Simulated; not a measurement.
Consider LiF in the rock salt structure (space group Fm-3m, No. 225).

```
CELL_PARAMETERS angstrom
      0.00000     2.03401     2.03401
      2.03401     0.00000     2.03401
      2.03401     2.03401     0.00000
ATOMIC_POSITIONS crystal
  Li 0.00000 0.00000 0.00000
  F  0.50000 0.50000 0.50000
```

Cartesian axes are those of the cell as printed.

Computed with PBE (plane waves to 420 eV, PAW, no spin-orbit coupling).

Now apply this change: tensor shear ε_xy = +1.14 % (engineering shear γ = 0.0228), atoms relaxed at fixed cell.

### Question
Predict the stress tensor and what it implies for the stiffness.

### Answer
Stress of the strained cell less that of the base (GPa, compression positive):
```
   0.03   -1.38    0.00
  -1.38    0.03    0.00
   0.00    0.00   -0.02
```

Then −Δσ/γ with γ = 2ε = 0.0228 gives relaxed-ion elastic constants: C66 ≈ 60 GPa.

No phonon test of stability was made.

The program is a first-principles code.
